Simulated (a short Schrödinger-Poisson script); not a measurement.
## MOS inversion layer, ZrO2 on p-type In0.53Ga0.47As

Stack: MOS inversion layer, ZrO2 on p-type In0.53Ga0.47As, at 400 K.

| layer | material | thickness (nm) | Na (cm⁻³) |
|---|---|---|---|
| 1 | ZrO2 | 5.4 | - |
| 2 | In0.53Ga0.47As | 1500 | 7.5e16 |

The device is made up for the run: typed textbook-type constants, with dimensions and the other settings drawn at random. ZrO2: permittivity 25, conduction-band edge (eV) 1.91, gap (eV) 5.7, electron mass (mₑ) 0.3. In0.53Ga0.47As: permittivity 13.9, conduction-band edge (eV) 0, gap (eV) 0.74, Nv at 300 K (cm⁻³) 7.7e18.

Channel valleys (confinement mass, in-plane density-of-states mass, number): Γ 0.041, 0.041, 1. At the gate the conduction-band edge of layer 1 lies 2.02 eV − eVg above the Fermi level of the channel; the field vanishes at the back. Gaps are held at their typed values at every temperature. Mesh 0.03 nm at interfaces.

Solved with a short Schrödinger-Poisson script written for these runs: 1D Poisson equation in equilibrium, electrons quantum, Hartree (BenDaniel-Duke, 12 states a valley, the channel's in-plane mass for all, wave functions ending at the dielectric), parabolic valleys, classical holes, full ionisation, no traps, pinning or gate leakage.

| Vg (V) | electrons (cm⁻²) | C (μF/cm²) | Γ E0 (meV) | Γ E1 (meV) |
|---|---|---|---|---|
| -0.15 | 2.58e7 | 0.165 | 360.5 | 414.4 |
| -0.1 | 7.77e7 | 0.152 | 317.7 | 376.0 |
| -0.05 | 2.57e8 | 0.142 | 274.2 | 336.3 |
| 0 | 8.92e8 | 0.136 | 230.2 | 295.8 |
| 0.05 | 3.15e9 | 0.137 | 186.0 | 254.8 |
| 0.1 | 1.11e10 | 0.159 | 141.9 | 213.7 |
| 0.15 | 3.70e10 | 0.238 | 99.3 | 174.0 |
| 0.2 | 1.07e11 | 0.409 | 60.6 | 138.5 |
| 0.25 | 2.46e11 | 0.621 | 28.0 | 109.6 |
| 0.3 | 4.53e11 | 0.798 | 1.3 | 87.0 |
| 0.35 | 7.11e11 | 0.925 | -21.5 | 68.8 |
| 0.4 | 1.01e12 | 1.01 | -41.8 | 53.4 |
| 0.45 | 1.33e12 | 1.08 | -60.7 | 39.8 |
| 0.5 | 1.66e12 | 1.13 | -78.6 | 27.4 |
| 0.55 | 2.02e12 | 1.18 | -95.9 | 15.9 |
| 0.6 | 2.39e12 | 1.21 | -112.7 | 5.2 |
| 0.65 | 2.77e12 | 1.24 | -129.3 | -5.0 |
| 0.7 | 3.16e12 | 1.27 | -145.6 | -14.8 |
| 0.75 | 3.55e12 | 1.30 | -161.7 | -24.1 |
| 0.8 | 3.96e12 | 1.32 | -177.7 | -33.2 |
| 0.85 | 4.37e12 | 1.34 | -193.6 | -42.1 |

Subbands count from the Fermi level.

Above a few 1e12 electrons/cm² a light Γ valley is non-parabolic and upper valleys begin to fill, which the model leaves out.
